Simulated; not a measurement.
## A computed series for BN: response to strain

Start from BN (space group P6_3/mmc, No. 194; a = 2.500 Å, c = 6.412 Å; layered, stacked along the Cartesian z axis).

Strains are applied to the cell and any free atomic positions relax.

Calculations: unnamed code, PBEsol-D3(BJ), PAW, cutoff 420 eV, without spin-orbit coupling.

Notes on the quantities. energy relative to the base: free energy F; pressure: mean of the normal stresses, compression positive.

```tsv
variant	band gap	energy relative to the base	smallest direct gap	volume per atom	pressure
base	4.08 eV	0 meV/atom	4.49 eV	8.68 Å³	0.00 GPa
isotropic strain −3.00 %	4.16 eV	+61 meV/atom	4.60 eV	7.92 Å³	27.53 GPa
isotropic strain −2.40 %	4.14 eV	+38 meV/atom	4.58 eV	8.07 Å³	21.20 GPa
isotropic strain −1.80 %	4.13 eV	+21 meV/atom	4.56 eV	8.22 Å³	15.32 GPa
isotropic strain −1.20 %	4.11 eV	+9.2 meV/atom	4.53 eV	8.37 Å³	9.84 GPa
isotropic strain −0.60 %	4.09 eV	+2.3 meV/atom	4.51 eV	8.52 Å³	4.74 GPa
```

No phonon test of stability was made.
